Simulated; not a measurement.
**YOBr (P4/nmm, No. 129, 6 atoms in the cell; start mp-768906)**

Calculation: LDA (PAW).

Settings: plane-wave cutoff 520 eV, 10×10×4 k mesh (along the axes of the cell as run), Fermi–Dirac smearing 0.01 eV, scalar-relativistic PAW data made under PBE.

Cell (relaxed with PBE-D3(BJ)):

```xyz
6
Lattice="3.8321 0.0000 0.0000 0.0000 3.8321 0.0000 0.0000 0.0000 8.1945" Properties=species:S:1:pos:R:3 pbc="T T T"
Y      0.0000     1.9160     1.1316
Y      1.9160     0.0000     7.0630
Br     0.0000     1.9160     5.4290
Br     1.9160     0.0000     2.7655
O      0.0000     0.0000     0.0000
O      1.9160     1.9160     0.0000
```

```json
{
 "band_gap": "4.16 eV"
}
```

Note: cell and atoms aren't relaxed at this level (largest force component 0.48 eV/Å, pressure -4.3 GPa).

Spin–orbit coupling is not included.

Static lattice: no zero-point or thermal effects.

A start named mp-… is a Materials Project structure, which need not be a measured phase.
